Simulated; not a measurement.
A structure of (Si)4/(Ge)2 zinc blende (111) superlattice on Ge off equilibrium:

```yaml
crystal:
  lattice:
    - [4.07496, 0.00000, 0.00000]
    - [-2.03748, 3.52902, 0.00000]
    - [0.00000, 0.00000, 18.80640]
  atoms:
    - { symbol: Si, position: [0.00000, 0.00000, 0.00000] }
    - { symbol: Si, position: [0.00000, 0.00000, 0.12122] }
    - { symbol: Si, position: [0.33333, 0.66667, 0.16162] }
    - { symbol: Si, position: [0.33333, 0.66667, 0.28284] }
    - { symbol: Si, position: [0.66667, 0.33333, 0.32325] }
    - { symbol: Si, position: [0.66667, 0.33333, 0.44447] }
    - { symbol: Si, position: [0.00000, 0.00000, 0.48487] }
    - { symbol: Si, position: [0.00000, 0.00000, 0.60609] }
    - { symbol: Ge, position: [0.33333, 0.66667, 0.64839] }
    - { symbol: Ge, position: [0.33333, 0.66667, 0.78095] }
    - { symbol: Ge, position: [0.66667, 0.33333, 0.82514] }
    - { symbol: Ge, position: [0.66667, 0.33333, 0.95770] }
```

Computed with PBE (plane waves to 420 eV, PAW). Spin–orbit coupling is left out. Its k-point mesh 9×9×2, Fermi–Dirac width 0.01 eV.

Question: What forces act on the atoms (eV/Å, in the order given), and what is the pressure?

Answer: 
```csv
atom,Fx,Fy,Fz
Si1,0.000,0.000,-0.928
Si2,0.000,0.000,0.936
Si3,0.000,0.000,-0.978
Si4,0.000,0.000,0.972
Si5,0.000,0.000,-0.972
Si6,0.000,0.000,0.978
Si7,0.000,0.000,-0.936
Si8,0.000,0.000,0.928
Ge9,0.000,0.000,-0.098
Ge10,0.000,0.000,0.018
Ge11,0.000,0.000,-0.018
Ge12,0.000,0.000,0.098
```

Pressure: -2.82 GPa.
